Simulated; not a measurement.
Terminations of the (111) surface of fcc Ni, ferromagnetic, measured from the surface 'clean 1x1'. Atoms come from or go to: Bi: rhombohedral Bi, Ge: germanium, Mn: fcc-type Mn, layered antiferromagnet, Ni: fcc Ni, ferromagnetic, Pt: fcc Pt. ΔE is the energy of forming the row's surface from that one (negative: more stable at these reservoirs); the vacuum level's shift is aligned on the shared bottom. No zero-point or thermal terms. These are constructed structures in small cells; real faces may alloy, dewet or reconstruct in larger ones, and not all known structures of the face are among them. Slabs of about 10 Å with all that they carry, Fermi-Dirac smearing of 0.1 eV. Bottom of the slabs: a bare face, its two planes held. Relaxed from the named starts with such symmetry as they have, on meshes of like density; energies extrapolated to zero smearing; no spin-orbit coupling, no U. All the slabs, the clean one too, ran spin-polarised, in an order that fits the cell; the rows' total moments stand in brackets. The Mn layer ended in a low-spin state (0.9 μB on Mn, from a start at 4 μB) with all its moments parallel; antiferromagnetic orders within the layer need a larger cell and may lie lower, so its ΔE may be too high. Where a second, spin-polarised start was run, the lower counts. A dash marks a value that is undefined for that row (no clear gap, or no work function of a gapped slab) or was not read reliably on its mesh.

The numbers are results of PBE (plane waves to 420 eV, PAW), not measurements.

```csv
surface,atoms added per 1x1,ΔE per 1x1 (eV),shift of the vacuum level (eV),work function (eV)
"p(2x2) layer of Bi, one a cell, on the site that continues the host's stacking [spin, 14.3 μB a cell]",+0.25 Bi,___,-1.15,3.92
"a pseudomorphic layer of Pt in the host's stacking [spin, 4.1 μB a cell]",+1 Pt,0.17,0.38,5.43
"a layer of Mn in place of the third plane [spin, 3.5 μB a cell]","+1 Mn, -1 Ni",0.17,0.05,5.10
"(√3x√3)R30° surface alloy, Ge on one Ni site of the top plane [spin, 9.4 μB a cell]","+0.333 Ge, -0.333 Ni",___,-0.25,4.81
```

Task: Complete the blanks.

Result: 
- p(2x2) layer of Bi, one a cell, on the site that continues the host's stacking [spin, 14.3 μB a cell], ΔE per 1x1 (eV): -0.29
- (√3x√3)R30° surface alloy, Ge on one Ni site of the top plane [spin, 9.4 μB a cell], ΔE per 1x1 (eV): -0.57
